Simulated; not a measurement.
# (GaP)2/(InP)14 zinc blende (110) superlattice on InP

A (110) superlattice of 2 layers of GaP and 14 of InP (both in the zinc blende type), in-plane lattice that of InP; the cell holds Ga2P16In14.

The numbers are results of PBE (plane waves to 420 eV, PAW), not measurements. Scalar-relativistic, without spin–orbit coupling; PBE gaps are too small against experiment. Its k-point mesh 6×4×1, Fermi–Dirac width 0.01 eV.

- period = 33.25 Å
- in-plane lattice vector = 4.215 Å
- strain of bulk GaP held on this lattice, in plane and along the normal = +8.25 and +8.17 %, then -2.67 %
- PBE gap of the superlattice over the mesh and listed points off it = 0.39 eV

```xyz
32
Lattice="4.2148 0.0000 0.0000 0.0000 5.9557 0.0000 0.0000 0.0000 33.2487" Properties=species:S:1:pos:R:3 pbc="T T T"
Ga     0.0000    -0.0729    -0.0095
P      2.1074     1.3015     0.0281
Ga     2.1074     2.9049     1.8503
P      0.0000     4.2793     1.8127
In     0.0000    -0.0168     3.8236
P      2.1074     1.5190     3.8156
In     2.1074     2.9910     5.9445
P      0.0000     4.4886     5.9597
In     0.0000     0.0204     8.0652
P      2.1074     1.5102     8.0589
In     2.1074     2.9993    10.1673
P      0.0000     4.4879    10.1716
In     0.0000     0.0214    12.2781
P      2.1074     1.5104    12.2754
In     2.1074     2.9992    14.3832
P      0.0000     4.4880    14.3848
In     0.0000     0.0214    16.4918
P      2.1074     1.5102    16.4906
In     2.1074     2.9993    18.5978
P      0.0000     4.4881    18.5990
In     0.0000     0.0213    20.7064
P      2.1074     1.5101    20.7048
In     2.1074     2.9993    22.8115
P      0.0000     4.4883    22.8142
In     0.0000     0.0214    24.9222
P      2.1074     1.5100    24.9180
In     2.1074     2.9983    27.0244
P      0.0000     4.4881    27.0306
In     0.0000     0.0132    29.1451
P      2.1074     1.5107    29.1299
In     2.1074     2.9611    31.2660
P      0.0000     4.4968    31.2740
```
